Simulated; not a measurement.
The reference is RbBr in the rock salt structure (space group Fm-3m, No. 225).

```yaml
crystal:
  lattice:
    - [0.00000, 3.50886, 3.50886]
    - [3.50886, 0.00000, 3.50886]
    - [3.50886, 3.50886, 0.00000]
  atoms:
    - { symbol: Rb, position: [0.00000, 0.00000, 0.00000] }
    - { symbol: Br, position: [0.50000, 0.50000, 0.50000] }
```

Cartesian axes are those of the cell as printed.

The values are results of PBE, PAW, 420 eV (scalar-relativistic without spin-orbit coupling), not measurements.

It is then changed as follows: an isotropic linear strain of +1.50 %, atoms relaxed at fixed cell.

**Question.** Predict the stress tensor and what it implies for the stiffness.

**Answer.** Stress of the strained cell less that of the base (GPa, compression positive):
```
  -0.47    0.00    0.00
   0.00   -0.47    0.00
   0.00    0.00   -0.47
```

Then B = −ΔP/(ΔV/V₀) with ΔV/V₀ = 0.0457 gives secant stiffness values (nonlinear terms included at this strain): B ≈ 10 GPa.

Whether these cells are dynamically stable was not tested.
